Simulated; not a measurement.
The parent structure is IrO2 in the rutile structure (space group P4_2/mnm, No. 136; a = 4.488 Å, c = 3.161 Å). Axes: x, y, z lie along a, b, c of the conventional cell.

All numbers come from r2SCAN, no spin-orbit coupling.

Base values:

- Pressure: 0.0 GPa

Now apply this change: strain tensor (xx, yy, zz, yz, xz, xy) = (+0.57, −0.59, −1.46, −0.62, −0.98, +0.79) %; the atoms relax in the strained cell.

Q: Predict the new pressure.

A: The pressure (mean of the normal stresses, compression positive) goes from zero to 5.7 GPa.

Q: Estimate the effect on the energy relative to the base.

A: The energy increases by 9.0 meV/atom.

Without a gap, meshes like the base's 11×11×15 leave anisotropic stresses uncertain by several tenths of a GPa, and small strain energies with them. Whether these cells are dynamically stable was not tested. No Hubbard U is applied, and correlation can decide whether such a compound is a metal. All final runs are without spin polarisation.
